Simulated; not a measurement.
Starting geometry of a relaxation of a model of amorphous Si14O34H2 on silicon (001), as a machine-learned potential (CHGNet) left it. It is a model cell: composition and starting density were chosen by hand.

```
HO17Si27
1.0
    7.73575     0.00000     0.00000
    0.00000     7.73575     0.00000
    0.00000     0.00000    26.85108
Si O H
54 34 2
Direct
  0.02992   0.38102   0.03253
  0.00917   0.80474   0.01581
  0.40796   0.17298   0.98423
  0.50848   0.78715   0.01271
  0.28023   0.25939   0.06041
  0.26125   0.76491   0.06260
  0.71778   0.24460   0.07127
  0.75671   0.75351   0.06211
  0.25211   0.01291   0.11271
  0.26306   0.51163   0.11281
  0.74815   0.99208   0.11647
  0.75380   0.50540   0.11419
  0.00353   0.00411   0.16380
  0.00744   0.50413   0.16322
  0.49686   0.00087   0.16532
  0.50528   0.50581   0.16513
  0.00252   0.25389   0.21376
  0.00337   0.75255   0.21431
  0.50055   0.25292   0.21451
  0.50038   0.75278   0.21590
  0.25070   0.25200   0.26488
  0.24982   0.75181   0.26615
  0.75170   0.25324   0.26397
  0.75317   0.75117   0.26524
  0.24924   0.00404   0.31588
  0.25076   0.49938   0.31582
  0.75140   0.00473   0.31423
  0.75208   0.49906   0.31550
  0.99515   0.01129   0.36587
  0.00311   0.49386   0.36634
  0.50507   0.00425   0.36499
  0.50084   0.49630   0.36584
  0.00320   0.25016   0.42205
  0.98803   0.75349   0.41070
  0.50432   0.24796   0.41694
  0.51391   0.75181   0.41314
  0.26452   0.18445   0.46701
  0.24883   0.78501   0.45073
  0.74494   0.28985   0.47002
  0.75941   0.70753   0.46676
  0.26376   0.46256   0.84932
  0.95119   0.43143   0.92243
  0.06790   0.06301   0.92524
  0.71606   0.99064   0.55257
  0.87503   0.04430   0.66355
  0.56426   0.84914   0.69492
  0.14217   0.09293   0.81632
  0.42686   0.76480   0.59515
  0.87963   0.22966   0.73142
  0.30073   0.76223   0.76785
  0.08631   0.50110   0.68632
  0.04255   0.69421   0.59352
  0.56302   0.49502   0.92910
  0.28142   0.49286   0.53410
  0.44591   0.58558   0.56288
  0.97155   0.63196   0.64859
  0.30777   0.29084   0.52074
  0.51958   0.93318   0.57049
  0.09156   0.50251   0.88205
  0.44448   0.48622   0.87882
  0.50637   0.66033   0.96137
  0.54095   0.31376   0.95947
  0.24983   0.97291   0.48251
  0.44616   0.02536   0.68917
  0.76373   0.51546   0.91006
  0.25688   0.26684   0.82714
  0.74947   0.50015   0.48663
  0.00033   0.91008   0.96085
  0.11001   0.50993   0.56949
  0.97640   0.14179   0.78270
  0.51664   0.72163   0.64881
  0.15373   0.72419   0.72271
  0.24463   0.61088   0.48554
  0.87872   0.23493   0.02767
  0.77062   0.88546   0.69669
  0.49517   0.75172   0.74569
  0.26904   0.95447   0.78866
  0.51222   0.99216   0.98998
  0.09112   0.99257   0.86792
  0.78801   0.83325   0.51789
  0.25255   0.14509   0.94312
  0.71694   0.17248   0.52306
  0.22139   0.81010   0.60326
  0.02560   0.48555   0.97744
  0.83374   0.00802   0.60351
  0.94126   0.43695   0.72931
  0.26511   0.60583   0.80546
  0.93034   0.22251   0.91899
  0.07675   0.81580   0.70982
  0.50308   0.13747   0.68702
```

Computed with PBE, scalar-relativistic without spin-orbit coupling (plane waves to 420 eV, PAW). Sampling: a 2×2×1 Γ-centred mesh; Fermi-Dirac width 0.05 eV; no spin polarisation. The cell may change along c alone.

Cut-offs for bonds: Si-Si 2.60 Å, Si-O 1.90 Å, Si-H 1.70 Å, O-O 1.58 Å, O-H 1.16 Å, H-H 0.90 Å. Two cations that share two anions don't count as bonded, nor two that share one unless they lie closer than Si-Si 2.38 Å.

**Question.** What does the relaxation do?

**Answer.** The energy falls by 45 meV/atom in 73 steps, and the largest force component goes from 1.75 to 0.029 eV/Å. The run converged. The volume changes by +0.5 %, to 1614.9 Å³ (the energy change holds a step of up to some meV/atom where a fresh plane-wave basis is taken at the new cell). Stress components of up to 1.2 GPa stay. Mean coordination at one set of cut-offs (metal atoms count anions alone where O, N, F or Cl are present; crystal and film together): Si 3.85 to 3.85, O 2.00 to 2.00, H 1.00 to 1.00. A later run seeded with moments kept them and lay lower, so this end isn't the lowest state found.

**Question.** How do the atoms move (Å, apart from the cell's own change and a common shift)?

**Answer.** 
```
atom     dx     dy     dz
----  -----  -----  -----
O86    1.77  -1.51  -0.77
Si51   1.72  -0.86  -0.11
O56    1.57  -0.65   0.48
Si49   0.81  -0.65  -0.50
Si45   0.31  -1.05  -0.25
H89   -0.44  -0.55   0.83
Si52   0.41  -0.09   0.84
O84   -0.29   0.69  -0.10
O72   -0.21   0.60   0.25
H90    0.65  -0.01   0.10
Si1   -0.44  -0.13   0.45
O57   -0.52   0.22  -0.05
O88    0.12   0.30   0.42
O77    0.15  -0.05   0.49
O64    0.47   0.13  -0.13
O73   -0.37   0.27   0.16
O79   -0.41   0.24   0.05
O69   -0.31   0.30   0.20
O74   -0.47   0.02  -0.01
Si54  -0.40   0.20   0.10
Si7   -0.45   0.03   0.04
Si2   -0.15  -0.31  -0.29
O75    0.07  -0.44   0.03
O70    0.14  -0.30  -0.24
O60   -0.28   0.12   0.08
O58    0.06  -0.09  -0.29
Si42  -0.14   0.27   0.01
O59   -0.23   0.15  -0.11
Si37  -0.18   0.19  -0.03
O76   -0.19   0.08  -0.13
O63   -0.11   0.20  -0.06
O55   -0.23  -0.04  -0.01
O65   -0.21   0.00  -0.06
Si6   -0.16   0.02  -0.16
O66   -0.20   0.06   0.04
O81   -0.01  -0.21  -0.03
Si41  -0.19   0.08  -0.04
O80    0.16   0.02  -0.13
O68   -0.18   0.09   0.06
O83    0.13   0.15   0.05
O62   -0.19   0.07   0.01
O71    0.12   0.04  -0.15
Si53  -0.19   0.05  -0.01
Si43  -0.13   0.12   0.08
Si38  -0.09   0.16   0.07
Si50  -0.09   0.12   0.08
Si27  -0.07   0.12  -0.10
Si23  -0.07   0.11  -0.10
O87   -0.07  -0.05  -0.13
Si33  -0.11   0.05  -0.10
Si29  -0.09   0.07  -0.10
O85   -0.08  -0.13   0.00
Si19  -0.06   0.07  -0.11
O82    0.13   0.00  -0.05
Si36  -0.04   0.09   0.09
Si44   0.08  -0.05  -0.09
Si16  -0.01   0.11  -0.06
Si35  -0.07   0.10   0.05
Si34   0.01   0.07  -0.11
Si10   0.00   0.07  -0.10
Si48   0.06   0.03  -0.10
Si32  -0.05   0.10   0.02
Si11  -0.11   0.05   0.01
Si13  -0.07   0.08  -0.02
O61   -0.08   0.06   0.05
Si14   0.03   0.09  -0.04
Si17  -0.02   0.10  -0.03
Si15  -0.10  -0.02   0.00
Si4   -0.06   0.07  -0.02
Si28  -0.07   0.06  -0.03
Si3   -0.10  -0.01  -0.01
Si30  -0.05   0.04  -0.07
Si47  -0.05  -0.03   0.07
Si46   0.04  -0.05  -0.06
Si8   -0.05   0.06  -0.04
Si22  -0.04   0.07   0.04
Si9   -0.07  -0.02  -0.04
Si20  -0.07   0.03   0.04
Si18  -0.01   0.08  -0.01
Si12   0.04   0.05  -0.06
Si24  -0.04   0.07  -0.03
Si31   0.00   0.08   0.02
Si5    0.08   0.01   0.03
Si25  -0.02   0.07   0.03
O78    0.03   0.05   0.04
Si40   0.05   0.02  -0.05
O67    0.04   0.04  -0.04
Si21  -0.01   0.05  -0.03
Si26  -0.03   0.04  -0.02
Si39  -0.02   0.05   0.00
```
